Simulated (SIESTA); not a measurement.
Input and output of a self-consistent single point for KCl (Fm-3m, 2 atoms in the cell) (SIESTA).

Method: GGA PBEsol, numerical atomic orbitals DZP, PseudoDojo PBEsol standard norm-conserving potentials (rewritten from UPF to PSML) run with SIESTA.

The change in words: lattice scaled by 0.98. Reference geometry:
```yaml
crystal:
  lattice:
    - [0.00000, 3.14187, 3.14187]
    - [3.14187, 0.00000, 3.14187]
    - [3.14187, 3.14187, 0.00000]
  atoms:
    - { symbol: K, position: [0.00000, 0.00000, 0.00000] }
    - { symbol: Cl, position: [0.50000, 0.50000, 0.50000] }
```

Reference input (self-consistent single point, DFT, GGA PBEsol, numerical atomic orbitals DZP, PseudoDojo PBEsol standard norm-conserving potentials (rewritten from UPF to PSML)): XC.functional = GGA; XC.authors = PBEsol; potentials = PseudoDojo PBEsol standard; PAO.BasisSize = DZP; PAO.EnergyShift = 0.005 Ry; MeshCutoff = 350 Ry; kgrid.MonkhorstPack = 5 5 5; OccupationFunction = FD; ElectronicTemperature = 10 meV; MaxSCFIterations = 150; SCF.Mixer.Method = Pulay; SCF.Mixer.Weight = 0.1. This run's input differs from it in these lines:

```diff
@@ -10,7 +10,7 @@
 %endblock ChemicalSpeciesLabel
-LatticeConstant              4.443275 Ang
+LatticeConstant              4.354410 Ang
 %block LatticeVectors
-     0.000000000    0.707106807    0.707106807
-     0.707106807    0.000000000    0.707106807
-     0.707106807    0.707106807    0.000000000
+     0.000000000    0.707106818    0.707106818
+     0.707106818    0.000000000    0.707106818
+     0.707106818    0.707106818    0.000000000
 %endblock LatticeVectors
@@ -19,3 +19,3 @@
      0.000000000    0.000000000    0.000000000  1
-     3.141870000    3.141870000    3.141870000  2
+     3.079033000    3.079033000    3.079033000  2
 %endblock AtomicCoordinatesAndAtomicSpecies
```

Output (repeated stretches shortened):

```
        iscf     Eharris(eV)        E_KS(eV)     FreeEng(eV)     dDmax    Ef(eV) dHmax(eV)
   scf:    1    -1264.298853    -1264.355320    -1264.355320  0.569276 -3.564666  2.251861
   scf:    2    -1264.482928    -1264.420811    -1264.420811  0.030575 -3.760009  1.797300
   scf:    3    -1264.602555    -1264.542594    -1264.542594  0.129121 -4.622181  0.324205
   scf:    4    -1264.535210    -1264.541229    -1264.541229  0.057677 -4.977814  0.360917
   scf:    5    -1264.546601    -1264.544106    -1264.544106  0.009142 -4.939288  0.206287
   scf:    6    -1264.546162    -1264.545457    -1264.545457  0.016882 -4.867540  0.010730
   scf:    7    -1264.545461    -1264.545459    -1264.545459  0.000739 -4.861762  0.003193
   scf:    8    -1264.545460    -1264.545459    -1264.545459  0.000345 -4.858892  0.001000
   scf:    9    -1264.545459    -1264.545459    -1264.545459  0.000087 -4.859469  0.000007
SCF Convergence by DM+H criterion
max |DM_out - DM_in|         :     0.0000865134
max |H_out - H_in|      (eV) :     0.0000065534
SCF cycle converged after 9 iterations

Using DM_out to compute the final energy and forces

siesta: E_KS(eV) =            -1264.5455

siesta: E_KS - E_eggbox =     -1264.5455

siesta: Atomic forces (eV/Ang):
     1   -0.000000   -0.000000    0.000000
     2   -0.000000   -0.000000   -0.000000
   Tot   -0.000000   -0.000000   -0.000000
   Max    0.000000
   Res    0.000000    sqrt( Sum f_i^2 / 3N )
   Max    0.000000    constrained

Stress tensor Voigt[x,y,z,yz,xz,xy] (kbar):      -18.76      -18.76      -18.76       -0.01       -0.01       -0.01
(Free)E + p*V (eV/cell)    -1263.8617
Target enthalpy (eV/cell)    -1264.5455

siesta: Program's energy decomposition (eV):
siesta: FreeEng =     -1264.545459

   [... lines left out ...]
siesta:    -0.011712   -0.000003   -0.000003
siesta:    -0.000003   -0.011712   -0.000003
siesta:    -0.000003   -0.000003   -0.011712

siesta: Cell volume =         58.381201 Ang**3

siesta: Pressure (static):
siesta:                Solid            Molecule  Units
siesta:           0.00012756          0.00012756  Ry/Bohr**3
siesta:           0.01171182          0.01171182  eV/Ang**3
siesta:          18.76440046         18.76440057  kBar
```

The run converged in 9 iterations. Against the reference run the free energy rises by 13.3 meV/atom, the pressure goes from 0.53 to 1.88 GPa and the gap on the mesh goes from 4.971 to 5.186 eV.

The starting cell comes from a database of computed structures (which also holds hypothetical and non-ambient phases and stackings), without a prior relaxation at this level. For this run, on top of that: lattice scaled by 0.98. Values carry the incompleteness of an atom-centred basis. The basis of the alkali or alkaline-earth atoms may lack their empty d shell, which can raise the gap.
